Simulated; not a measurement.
Starting geometry of a relaxation of a model of amorphous Si24O51W, as a machine-learned potential (CHGNet) left it. It is a model cell: composition and starting density were chosen by hand, and all elements were melted together.

```
CELL_PARAMETERS angstrom
     10.45806     0.00000     0.00000
      0.00000    10.45806     0.00000
      0.00000     0.00000    10.45806
ATOMIC_POSITIONS crystal
  Si 0.45897 0.61774 0.04645
  Si 0.88099 0.82558 0.56384
  Si 0.35496 0.14273 0.15535
  Si 0.23273 0.19716 0.42221
  Si 0.64589 0.24991 0.17171
  Si 0.73340 0.43361 0.39466
  Si 0.25284 0.09445 0.87051
  Si 0.64244 0.28015 0.64001
  Si 0.11331 0.84158 0.95522
  Si 0.82099 0.93789 0.97525
  Si 0.21626 0.48127 0.45147
  Si 0.65041 0.68831 0.91997
  Si 0.80926 0.69302 0.33312
  Si 0.01630 0.01427 0.41796
  Si 0.75013 0.98680 0.26959
  Si 0.96206 0.45059 0.57328
  Si 0.42259 0.07031 0.61850
  Si 0.80858 0.63937 0.75576
  Si 0.22801 0.89009 0.23039
  Si 0.79042 0.22568 0.90594
  Si 0.18260 0.55842 0.93556
  Si 0.58888 0.87765 0.47801
  Si 0.40460 0.67987 0.34331
  Si 0.05417 0.31639 0.80526
  O  0.89578 0.75891 0.70262
  O  0.11438 0.94697 0.31799
  O  0.28766 0.77767 0.31709
  O  0.88866 0.60490 0.22485
  O  0.08350 0.15440 0.44281
  O  0.72822 0.85772 0.54813
  O  0.71424 0.14301 0.25253
  O  0.80489 0.07215 0.88957
  O  0.34225 0.56951 0.43839
  O  0.25824 0.33680 0.48906
  O  0.09583 0.52783 0.54093
  O  0.36507 0.08356 0.76198
  O  0.87587 0.01753 0.36034
  O  0.92851 0.29932 0.89753
  O  0.49393 0.93674 0.58922
  O  0.70514 0.27079 0.02711
  O  0.71148 0.83743 0.93628
  O  0.49257 0.21523 0.15657
  O  0.30128 0.15369 0.00773
  O  0.19712 0.95087 0.88345
  O  0.44588 0.62210 0.20380
  O  0.32779 0.54716 0.98946
  O  0.71073 0.27777 0.77404
  O  0.34347 0.99026 0.19271
  O  0.32227 0.09800 0.50290
  O  0.85650 0.52327 0.65986
  O  0.08369 0.52627 0.05675
  O  0.81288 0.61725 0.91020
  O  0.16409 0.82971 0.10241
  O  0.89111 0.41449 0.43085
  O  0.75041 0.81543 0.26835
  O  0.59694 0.55259 0.00475
  O  0.49397 0.74900 0.96810
  O  0.80826 0.98174 0.12110
  O  0.65051 0.66234 0.75595
  O  0.70920 0.58631 0.39187
  O  0.53157 0.18410 0.61258
  O  0.99137 0.93738 0.55384
  O  0.15151 0.47251 0.30635
  O  0.14452 0.19183 0.81646
  O  0.67402 0.37777 0.26326
  O  0.61337 0.97633 0.36122
  O  0.66262 0.37401 0.52352
  O  0.94637 0.32254 0.17882
  O  0.51601 0.74906 0.42583
  O  0.14428 0.70174 0.88846
  O  0.26770 0.20990 0.26934
  O  0.91396 0.72519 0.44545
  O  0.96488 0.88141 0.94974
  O  0.13993 0.44551 0.83574
  O  0.00255 0.32472 0.65669
  W  0.00667 0.47414 0.20418
```

Computed with PBE, scalar-relativistic without spin-orbit coupling (plane waves to 420 eV, PAW). Sampling: the zone centre alone; Fermi-Dirac width 0.02 eV; no spin polarisation. The cell may change its shape at fixed volume.

Cut-offs for bonds: Si-Si 2.60 Å, Si-O 2.00 Å, Si-W 2.74 Å, O-O 1.58 Å, O-W 2.51 Å, W-W 3.04 Å. Two cations that share two anions don't count as bonded, nor two that share one unless they lie closer than Si-Si 2.38 Å, Si-W 2.66 Å, W-W 2.95 Å.

What does the relaxation do?

The energy falls by 12 meV/atom in 26 steps, and the largest force component goes from 1.23 to 0.016 eV/Å. The calculation finished and met its thresholds. Stress components of up to 0.3 GPa stay. Mean coordination at one set of cut-offs (metal atoms count anions alone where O, N, F or Cl are present): Si 4.04 to 4.04, O 1.98 to 1.98, W 4.00 to 4.00. A later run seeded with moments lost them.

Which 12 atoms move most, and how (Å, apart from the cell's own change and a common shift)?


```json
[
 {"atom": "O58", "dx": "-0.75", "dy": "-0.19", "dz": "-0.21"},
 {"atom": "O37", "dx": "0.26", "dy": "-0.36", "dz": "-0.47"},
 {"atom": "O41", "dx": "-0.07", "dy": "0.01", "dz": "-0.58"},
 {"atom": "O26", "dx": "0.28", "dy": "-0.11", "dz": "0.32"},
 {"atom": "O31", "dx": "0.36", "dy": "-0.06", "dz": "0.05"},
 {"atom": "O44", "dx": "-0.33", "dy": "0.16", "dz": "0.07"},
 {"atom": "O42", "dx": "0.21", "dy": "-0.27", "dz": "0.12"},
 {"atom": "O73", "dx": "-0.22", "dy": "-0.01", "dz": "0.25"},
 {"atom": "O61", "dx": "-0.20", "dy": "0.21", "dz": "0.15"},
 {"atom": "Si5", "dx": "0.21", "dy": "-0.19", "dz": "0.11"},
 {"atom": "O59", "dx": "0.05", "dy": "-0.24", "dz": "-0.18"},
 {"atom": "O56", "dx": "-0.14", "dy": "-0.06", "dz": "-0.26"}
]
```
